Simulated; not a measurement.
**SnSe under a change: Cd on a Sn site, symmetric start**

Take an 8-atom supercell of SnSe in the GeS type structure (space group Pnma, No. 62; a = 11.5358 Å, b = 4.1209 Å, c = 4.5782 Å; layered, stacked along the Cartesian x axis) at its relaxed geometry as the base.

Modification: one Sn atom is replaced by Cd, atoms relaxed at fixed cell.

Level of theory: r2SCAN+rVV10/PAW, no spin-orbit coupling. k-mesh 2×6×5 (Γ-centred); smearing 0.01 eV (Fermi–Dirac).

| quantity | base | changed | shift |
|---|---|---|---|
| pressure | 0.1 GPa | 0.2 GPa | +0.1 GPa |
| largest displacement of a host atom from its site in the perfect cell, common drift of the host atoms taken out | – | 0.33 Å | – |
| shift of the substituted atom off its lattice site, common drift of the host atoms taken out | – | 0.64 Å | – |

Final structure:

```
CELL_PARAMETERS angstrom
     11.53579     0.00000     0.00000
      0.00000     4.12093     0.00000
      0.00000     0.00000     4.57816
ATOMIC_POSITIONS crystal
  Cd 0.14277 0.25000 0.20712
  Sn 0.37572 0.75000 0.60844
  Sn 0.87582 0.75000 0.85849
  Sn 0.61758 0.25000 0.35682
  Se 0.85552 0.25000 0.45237
  Se 0.64032 0.75000 0.95494
  Se 0.13558 0.75000 0.56124
  Se 0.35671 0.25000 0.00058
```

In so small a cell the defect repeats every few ångströms: this is an ordered compound, not a dilute defect. The defect started on the symmetric site and kept its symmetry, so it may sit on a saddle. The defect cell was run spin-polarised, and the starting moment on Cd died away to 0.0 μB, as expected where closed-shell Cd(II) replaces Sn(II).
